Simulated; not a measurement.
What uniaxial strain ε_zz = +0.50 % does to NaCl

Base system: NaCl in the rock salt structure (space group Fm-3m, No. 225; a = 5.6955 Å). Axes: x, y, z lie along the cube axes.

It is then changed as follows: uniaxial strain ε_zz = +0.50 %, all other strain components held at zero, atoms relaxed at fixed cell.

The values are results of plane-wave PAW DFT at the PBE level (unnamed code 420 eV), without spin-orbit coupling, not measurements. Γ-centred 10×10×10 mesh, Fermi–Dirac width 0.05 eV.

- Volume per atom: 23.21 Å³ (base 23.09 Å³)
- Space group: I4/mmm (No. 139) (base Fm-3m (No. 225))
- Shortest interatomic distance: 2.848 Å (base 2.848 Å)
- Energy relative to the base (free energy F): +0.1 meV/atom
- Pressure (mean of the normal stresses, compression positive): -0.11 GPa (base 0.00 GPa)
- Band gap: 4.98 eV (base 5.00 eV)
- Gap character: direct at Γ (base direct at Γ)
- Electron mass: 0.40 mₑ (at Γ) (base 0.40 mₑ (at Γ))
- Stress (xx, yy, zz, yz, xz, xy; compression positive): (-0.05, -0.05, -0.22, 0.00, 0.00, 0.00) GPa

Cost of the whole job for the changed cell (relaxation, final SCF and bands): very roughly 12 core-seconds.

Masses are band curvatures over ±0.01 Å⁻¹ around the edge. Stability against distortions was not tested. k-point labels follow each cell's own Brillouin zone.
